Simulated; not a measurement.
How the smallest direct gap on the k points sampled of GaAs (model structure, started from the BeO type, P4₂/mnm, No. 136, 8 atoms in the cell) moves with the method

No measured value is used here.

LDA and r²SCAN+rVV10 are each at their own relaxed cell (23.23 and 23.75 Å³/atom), the other levels at the PBEsol cell (23.94 Å³/atom).

**Question.** Put these levels in order of the smallest direct gap on the k points sampled that they give for GaAs (model structure, started from the BeO type, P4₂/mnm, No. 136, 8 atoms in the cell), smallest first: HSE06, LDA, PBEsol+SOC, r²SCAN+SOC, r²SCAN+rVV10.

**Answer.** PBEsol+SOC (0.38 eV), LDA (0.56 eV), r²SCAN+SOC (0.95 eV), r²SCAN+rVV10 (1.09 eV), HSE06 (1.43 eV)

At these levels the smallest gap is indirect and lower: HSE06 1.35, r²SCAN+rVV10 0.98, r²SCAN+SOC 0.90 eV. Computed values are for a static lattice. Spin–orbit coupling is included only where a level's name says +SOC; with heavier elements it mostly lowers gaps and can invert bands.  Values are at the PBEsol cell; LDA at the level's own equilibrium cell; r²SCAN+rVV10 at the level's own equilibrium cell. Cutoffs and k meshes differ between the levels. The program's density-functional and Hartree–Fock values are scalar-relativistic unless marked +SOC, with PAW data made under PBE.

A model structure was made by putting elements into a prototype or built by hand; it is no filed structure, need not be a known phase, and can be a saddle point held by its symmetry.
